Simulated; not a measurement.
Perfect supercell of rock-salt TaN. All values below come from PBE, PAW (plane waves to 420 eV).

Input:

Input:
```yaml
crystal:
  lattice:
    - [4.41717713, 0.0, 0.0]
    - [0.0, 4.41717713, 0.0]
    - [0.0, 0.0, 4.41717713]
  atoms:
    - { symbol: Ta, position: [0.0, 0.0, 0.0] }
    - { symbol: Ta, position: [0.0, 0.5, 0.5] }
    - { symbol: Ta, position: [0.5, 0.0, 0.5] }
    - { symbol: Ta, position: [0.5, 0.5, 0.0] }
    - { symbol: N, position: [0.0, 0.0, 0.5] }
    - { symbol: N, position: [0.0, 0.5, 0.0] }
    - { symbol: N, position: [0.5, 0.0, 0.0] }
    - { symbol: N, position: [0.5, 0.5, 0.5] }
  supercell: [2, 2, 2]
basis:
  ecutwfc: 420
  ecutrho_ratio: 4
  xc_grid: 2
kpoints:
  mp_grid: { grid: [4, 4, 4], shift: [0.5, 0.5, 0.5] }
hamiltonian:
  xc: pbe
  dispersion: none
  pseudopotentials: { kind: paw }
scf:
  n_extra_bands: 67
  occupations: { method: fermi_dirac, width: 0.05 }
checkpoint:
  read: host.run
  write: host.mesh.run
  write_every: 1000
  write_wavefunctions: false
output:
  forces: true
  eigenvalues: true
  eigenstates:
    kpoints:
      - [0.0, 0.0, 0.0]
    e_range: [-1.0, 1.0]
    localisation: true
```

Program output, shortened and rounded:

```
WARN dft: RAYON_NUM_THREADS=4 ignored (pool sized by the plan → 4); use --threads N
Pseudopotentials: kind: paw
Pseudopotential: Ta, paw, valence charge 13
Pseudopotential: N, paw, valence charge 5
Functional definition: PBE
Crystal: 64 atoms, lattice volume = 689.484 Å³
Basis set: ecut = 420 eV, 13397 PW (Γ), exchange–correlation on 120×120×120 points (8 copies of the dense FFT grid, shifted against one another)
Bands: 355, of which v1, the nominal top of the filled ones, is band 288 counted from 1 (287 counted from 0)
Symmetry: 1536 space group operations
Space group: Fm-3m (ITA 225), of the structure as read, at distance tolerance 8.8e-5 Å
k-points: 4 of 64
Initial density: read from a saved state, or passed on in memory by an earlier SCF of this step, an earlier step, the calling program or the single point that …
Stability of the state it starts from, as read at its close in the unpolarized treatment …
Initial wavefunctions: pseudopotential atomic-orbital guess
Eigensolver: davidson
Functional: x = pbe(κ = 0.804, μ = 0.219515), c = pbe(β = 0.066725)
iter 1 solved again at ethr=2.86e-8 eV; its pass at ethr=3.10e-3 eV (dr2=1.65e-4 eV) is discarded
SCF iter   1: F=—  HF=-330173.627356 eV  |F-HF|=—  |Δ(HF+E_count)|=         —  Δρ=1.53e-6  dr2=1.45e-8  ethr=2.86e-8  ⟨swp⟩=4.0  Hψ=9726  notcnv=0
all-band conjugate gradients solve this SCF's bands
preconditioner: auto → Kerker (q_TF=auto, 2.648 Å⁻¹)
SCF iter   2: F=—  HF=-330173.626693 eV  |F-HF|=—  |Δ(HF+E_count)|=   6.63e-4  Δρ=5.57e-7  dr2=1.84e-9  ethr=2.52e-12  ⟨swp⟩=5.2  Hψ=5909  notcnv=0
SCF iter   3: F=-330173.626693 eV  HF=-330173.626693 eV  |F-HF|=5.82e-11  |Δ(HF+E_count)|=  4.66e-10  Δρ=2.75e-7  dr2=4.15e-10  ethr=1.00e-12  ⟨swp⟩=1.5  Hψ=2884  notcnv=0
SCF 1 converged in 3 iterations: F = -330173.626693 eV  dr2 = 4.15e-10
NSCF: frozen V_eff on 1 k-points
SCF converged after 3 iterations
Free energy (F): -330173.626693 eV
Harris-Foulkes:  -330173.626693 eV  (|F-HF|=5.82e-11)
Internal energy: -330173.387657 eV  (E = F + TS)
E sigma→0 (E₀):  -330173.507175 eV
Entropy (-TS):   -0.239037 eV (-3.735 meV/atom)
Fermi energy:    21.373540 eV
--- Per-component energies (eV) ---
  E_band       = -1572.644690
  E_kinetic    = 16013.119764
  E_local      = -18949.694283  (includes V_loc(G=0)·N_el)
  E_nonlocal   = 1914.500367
  E_hartree    = 6364.965509
  E_xc         = -8958.672819
  E_vxc        = -9037.610943  (∫ρ·V_xc dr)
  E_paw        = -272775.262293  (= ΣΔE_a)
  E_vpaw       = -4242.897367  (= ΣTr[D̂ρ^β])
  E_aug_tail   = 0.004983  (compensation charges beyond the density's cutoff)
  E_ewald      = -53782.348885
  E_smearing   = -0.239037  (= −TS)
  E_closure    = -0.000000  (closes the sum)
  Σ components = -330173.626693   (vs F -330173.626693, Δ=0.00e0)
  [band-id]    e_kinetic+e_local+e_nonlocal+2·e_hartree+e_vxc+e_vpaw+e_augmentation_tail = -1572.646460   (vs E_band -1572.644690, Δ=-1.77e-3)
--- Forces (eV/Å), atoms counted from 1 ---
  atom   1  Ta    -0.00000000     0.00000000    -0.00000000
  atom   2  Ta    -0.00000000     0.00000000    -0.00000000
  atom   3  Ta     0.00000000    -0.00000000     0.00000000
  atom   4  Ta    -0.00000000    -0.00000000     0.00000000
  atom   5  N      0.00000000     0.00000000     0.00000000
  atom   6  N     -0.00000000    -0.00000000     0.00000000
  atom   7  N     -0.00000000     0.00000000    -0.00000000
  atom   8  N     -0.00000000    -0.00000000     0.00000000
  atom   9  Ta    -0.00000000     0.00000000     0.00000000
  atom  10  Ta    -0.00000000     0.00000000     0.00000000
  atom  11  Ta     0.00000000    -0.00000000     0.00000000
  atom  12  Ta    -0.00000000    -0.00000000    -0.00000000
  atom  13  N      0.00000000     0.00000000    -0.00000000
  atom  14  N     -0.00000000    -0.00000000    -0.00000000
  atom  15  N     -0.00000000     0.00000000     0.00000000
  atom  16  N     -0.00000000    -0.00000000     0.00000000
  atom  17  Ta    -0.00000000    -0.00000000     0.00000000
  atom  18  Ta     0.00000000    -0.00000000    -0.00000000
  atom  19  Ta    -0.00000000    -0.00000000    -0.00000000
  atom  20  Ta    -0.00000000    -0.00000000     0.00000000
  atom  21  N      0.00000000    -0.00000000     0.00000000
  atom  22  N      0.00000000     0.00000000    -0.00000000
  atom  23  N     -0.00000000    -0.00000000    -0.00000000
  atom  24  N      0.00000000     0.00000000     0.00000000
  atom  25  Ta    -0.00000000    -0.00000000    -0.00000000
  atom  26  Ta     0.00000000    -0.00000000    -0.00000000
  atom  27  Ta     0.00000000    -0.00000000     0.00000000
  atom  28  Ta     0.00000000     0.00000000     0.00000000
  atom  29  N     -0.00000000    -0.00000000    -0.00000000
  atom  30  N     -0.00000000    -0.00000000    -0.00000000
  atom  31  N     -0.00000000    -0.00000000     0.00000000
  atom  32  N      0.00000000     0.00000000    -0.00000000
  atom  33  Ta    -0.00000000     0.00000000    -0.00000000
  atom  34  Ta    -0.00000000     0.00000000    -0.00000000
  atom  35  Ta    -0.00000000     0.00000000     0.00000000
  atom  36  Ta     0.00000000     0.00000000    -0.00000000
  atom  37  N     -0.00000000    -0.00000000     0.00000000
  atom  38  N     -0.00000000     0.00000000     0.00000000
  atom  39  N      0.00000000     0.00000000     0.00000000
  atom  40  N      0.00000000     0.00000000    -0.00000000
  atom  41  Ta    -0.00000000     0.00000000    -0.00000000
  atom  42  Ta     0.00000000     0.00000000     0.00000000
  atom  43  Ta     0.00000000     0.00000000    -0.00000000
  atom  44  Ta     0.00000000    -0.00000000    -0.00000000
  atom  45  N     -0.00000000     0.00000000    -0.00000000
  atom  46  N     -0.00000000     0.00000000    -0.00000000
  atom  47  N      0.00000000    -0.00000000     0.00000000
  atom  48  N     -0.00000000     0.00000000    -0.00000000
  atom  49  Ta    -0.00000000    -0.00000000     0.00000000
  atom  50  Ta    -0.00000000     0.00000000    -0.00000000
  atom  51  Ta    -0.00000000    -0.00000000     0.00000000
  atom  52  Ta    -0.00000000     0.00000000     0.00000000
  atom  53  N     -0.00000000     0.00000000    -0.00000000
  atom  54  N      0.00000000     0.00000000    -0.00000000
  atom  55  N     -0.00000000     0.00000000    -0.00000000
  atom  56  N     -0.00000000    -0.00000000     0.00000000
  atom  57  Ta     0.00000000     0.00000000    -0.00000000
  atom  58  Ta    -0.00000000    -0.00000000     0.00000000
  atom  59  Ta    -0.00000000    -0.00000000     0.00000000
  atom  60  Ta    -0.00000000     0.00000000    -0.00000000
  atom  61  N     -0.00000000     0.00000000    -0.00000000
  atom  62  N      0.00000000    -0.00000000     0.00000000
  atom  63  N     -0.00000000     0.00000000     0.00000000
  atom  64  N      0.00000000    -0.00000000     0.00000000
  max |Σ_I F_I| component: 1.46e-25 eV/Å
--- Band table (eV) ---
  k-point 0: bands = [bands 277 to 298 of 355] ["21.0644", "21.0644", "21.0644", "21.0644", "21.3497", "21.3497", "21.3497", "21.5092", "21.5092", "21.5092", "21.8614", "21.8614", "21.9295", "21.9295", "21.9295", "21.9295", "21.9295", "21.9295", "22.1731", "22.1731", "22.1731", "22.2693"]
  k-point 1: bands = [bands 277 to 298 of 355] ["20.7392", "20.7392", "20.7881", "20.7881", "21.2101", "21.2334", "21.2334", "21.2503", "21.4001", "21.4001", "21.4515", "21.7644", "21.8297", "21.8297", "21.8322", "21.8322", "21.9873", "21.9983", "22.0113", "22.0113", "22.1218", "22.1218"]
  k-point 2: bands = [bands 277 to 298 of 355] ["20.3539", "20.3539", "20.4462", "20.5954", "20.6859", "20.7384", "20.8083", "20.8083", "20.9679", "20.9679", "20.9907", "20.9907", "21.0963", "21.4321", "21.4321", "21.4555", "21.4555", "21.5731", "21.5731", "22.0043", "22.0043", "22.1659"]
  k-point 3: bands = [bands 277 to 298 of 355] ["19.8570", "20.2119", "20.2967", "20.2967", "20.2967", "20.3725", "20.3725", "20.4609", "20.4609", "20.4609", "20.6813", "20.6813", "20.6813", "20.9397", "20.9397", "20.9397", "21.1625", "21.1625", "21.1625", "21.2220", "21.2909", "21.2909"]
```
